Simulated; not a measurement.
**ZrC, response to strain**

Consider ZrC in the rock salt structure (space group Fm-3m, No. 225; relaxed with 0.1 eV smearing).

```yaml
crystal:
  lattice:
    - [0.00000, 2.33454, 2.33454]
    - [2.33454, 0.00000, 2.33454]
    - [2.33454, 2.33454, 0.00000]
  atoms:
    - { symbol: Zr, position: [0.00000, 0.00000, 0.00000] }
    - { symbol: C, position: [0.50000, 0.50000, 0.50000] }
```

Cartesian axes are those of the cell as printed.

Strains are applied to the cell and any free atomic positions relax; under biaxial strain the out-of-plane vector relaxes too.

The values are results of PBEsol, no spin-orbit coupling, not measurements.

Candidates:
(a) biaxial strain −3.00 %, plane normal [001], relaxed out of plane
(b) biaxial strain +2.00 %, plane normal [001], relaxed out of plane
(c) biaxial strain −2.00 %, plane normal [001], relaxed out of plane
(d) biaxial strain +1.50 %, plane normal [001], relaxed out of plane

Order them by out-of-plane strain, highest first.

(a) biaxial strain −3.00 %, plane normal [001], relaxed out of plane (+1.33 %), (c) biaxial strain −2.00 %, plane normal [001], relaxed out of plane (+0.88 %), (d) biaxial strain +1.50 %, plane normal [001], relaxed out of plane (-0.62 %), (b) biaxial strain +2.00 %, plane normal [001], relaxed out of plane (-0.82 %)

Whether these cells are dynamically stable was not tested. All final runs are without spin polarisation.
